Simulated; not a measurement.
## A computed series for Lu: response to strain

Start from Lu in the hcp (Mg type) structure (space group P6_3/mmc, No. 194; a = 3.506 Å, c = 5.482 Å; relaxed with 0.1 eV smearing). Axes: x lies along a and z along c of the hexagonal cell.

Strains are applied to the cell and any free atomic positions relax; under biaxial strain the out-of-plane vector relaxes too.

Method: PBE, PAW, 420 eV (without spin-orbit coupling).

| biaxial strain, plane normal [001], relaxed out of plane (%) | out-of-plane strain (%) |
|---|---|
| -4.15 | 2.31 |
| -3.2 | 1.70 |
| -3.15 | 1.67 |
| -1.14 | ? |
| -0.43 | 0.21 |
| -0.36 | 0.18 |
| 0 | 0.00 |

Question: Fit ε⊥ = −νε + γε² (strains in %) to the rows shown and predict the withheld row.

Answer: Least squares on the printed values gives ν = 0.46 (the biaxial Poisson response) and γ = 0.024 (largest residual 0.01 %); this predicts 0.55 %, and the run gives 0.57 %, 0.02 higher.

No phonon test of stability was made.
